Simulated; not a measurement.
**What isotropic strain +1.80 % does to KTaO3**

The parent structure is KTaO₃ in the cubic perovskite structure (space group Pm-3m, No. 221; a = 4.0244 Å).

Perturbation: every lattice vector is stretched by 1.80 %; the atoms stay on their ideal cubic sites, where the forces vanish by symmetry, so a polar distortion could not appear.

All numbers come from PBE, no spin-orbit coupling. k-mesh 8×8×8 (Γ-centred); smearing 0.05 eV (Fermi–Dirac).

The space group is thus held at Pm-3m (No. 221) and the energy goes up by 21 meV/atom. The pressure shrinks by 8.94 GPa to -8.93 GPa and the band gap drops by 0.13 eV, from 2.16 eV to 2.03 eV. The gap character stays indirect, R → Γ and the smallest direct gap falls by 0.115 eV, from 2.78 eV to 2.67 eV. The mean gap deformation potential ΔEg/Δln V comes out as -2.4 eV and the width of the top valence band shrinks by 0.05 eV, from 1.07 eV to 1.02 eV.

Final structure:

```yaml
crystal:
  lattice:
    - [4.09680, 0.00000, 0.00000]
    - [0.00000, 4.09680, 0.00000]
    - [0.00000, 0.00000, 4.09680]
  atoms:
    - { symbol: K, position: [0.00000, 0.00000, 0.00000] }
    - { symbol: Ta, position: [0.50000, 0.50000, 0.50000] }
    - { symbol: O, position: [0.50000, 0.00000, 0.50000] }
    - { symbol: O, position: [0.00000, 0.50000, 0.50000] }
    - { symbol: O, position: [0.50000, 0.50000, 0.00000] }
```

Spin-orbit coupling, missing from the scalar runs, can matter with Ta. Whether these cells are dynamically stable was not tested.
